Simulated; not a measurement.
Base system: MoSi2 (space group I4/mmm, No. 139; a = 3.217 Å, c = 7.875 Å; relaxed with 0.1 eV smearing). Axes: x, y, z lie along a, b, c of the conventional cell.

Calculations: plane-wave PAW DFT at the PBE level (unnamed code 420 eV), spin-orbit coupling left out.

The change: the cell is compressed by 3.00 % along x with no lateral relaxation, atoms relaxed at fixed cell.

Problem. Predict the stress tensor and what it implies for the stiffness.

Solution. Stress of the strained cell less that of the base (GPa, compression positive):
```
   12.7     0.0     0.0
    0.0     3.8     0.0
    0.0     0.0     3.0
```

Then −Δσ_ii/ε with ε = -0.0300 gives secant stiffness values (nonlinear terms included at this strain): C11 ≈ 422 GPa, C12 ≈ 126 GPa and C13 ≈ 100 GPa.

As a check, the harmonic strain energy −½ V₀ Δσ:ε is 16 meV/atom; the computed energy rise is 16 meV/atom.

No phonon test of stability was made. The final runs are not spin-polarised.
